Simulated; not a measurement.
**(LiBr)13/(NaCl)1 rock salt (110) superlattice on NaCl**

A (110) superlattice of 13 layers of LiBr and 1 of NaCl (both in the rock salt type), in-plane lattice that of NaCl; the cell holds Li13Br13Na1Cl1.

Computed with PBE (plane waves to 420 eV, PAW). No spin–orbit coupling; PBE gaps are too small against experiment. Its k-point mesh 6×4×1, Fermi–Dirac width 0.01 eV.

The period comes out as 26.96 Å. The in-plane lattice vector is 4.029 Å and the strain of bulk LiBr held on this lattice, in plane and along the normal is +3.40 %, then -1.65 %. The PBE gap of the superlattice over the mesh and listed points off it is 4.53 eV.

```yaml
crystal:
  lattice:
    - [4.02854, 0.00000, 0.00000]
    - [0.00000, 5.69721, 0.00000]
    - [0.00000, 0.00000, 26.96338]
  atoms:
    - { symbol: Li, position: [0.00000, 0.00000, 0.99726] }
    - { symbol: Br, position: [0.00000, 0.50000, 0.00397] }
    - { symbol: Li, position: [0.50000, 0.50000, 0.07280] }
    - { symbol: Br, position: [0.50000, 0.00000, 0.06984] }
    - { symbol: Li, position: [0.00000, 0.00000, 0.14169] }
    - { symbol: Br, position: [0.00000, 0.50000, 0.14336] }
    - { symbol: Li, position: [0.50000, 0.50000, 0.21399] }
    - { symbol: Br, position: [0.50000, 0.00000, 0.21312] }
    - { symbol: Li, position: [0.00000, 0.00000, 0.28439] }
    - { symbol: Br, position: [0.00000, 0.50000, 0.28484] }
    - { symbol: Li, position: [0.50000, 0.50000, 0.35578] }
    - { symbol: Br, position: [0.50000, 0.00000, 0.35559] }
    - { symbol: Li, position: [0.00000, 0.00000, 0.42674] }
    - { symbol: Br, position: [0.00000, 0.50000, 0.42674] }
    - { symbol: Li, position: [0.50000, 0.50000, 0.49770] }
    - { symbol: Br, position: [0.50000, 0.00000, 0.49789] }
    - { symbol: Li, position: [0.00000, 0.00000, 0.56909] }
    - { symbol: Br, position: [0.00000, 0.50000, 0.56864] }
    - { symbol: Li, position: [0.50000, 0.50000, 0.63949] }
    - { symbol: Br, position: [0.50000, 0.00000, 0.64036] }
    - { symbol: Li, position: [0.00000, 0.00000, 0.71179] }
    - { symbol: Br, position: [0.00000, 0.50000, 0.71012] }
    - { symbol: Li, position: [0.50000, 0.50000, 0.78068] }
    - { symbol: Br, position: [0.50000, 0.00000, 0.78364] }
    - { symbol: Li, position: [0.00000, 0.00000, 0.85622] }
    - { symbol: Br, position: [0.00000, 0.50000, 0.84951] }
    - { symbol: Na, position: [0.50000, 0.50000, 0.92674] }
    - { symbol: Cl, position: [0.50000, 0.00000, 0.92674] }
```
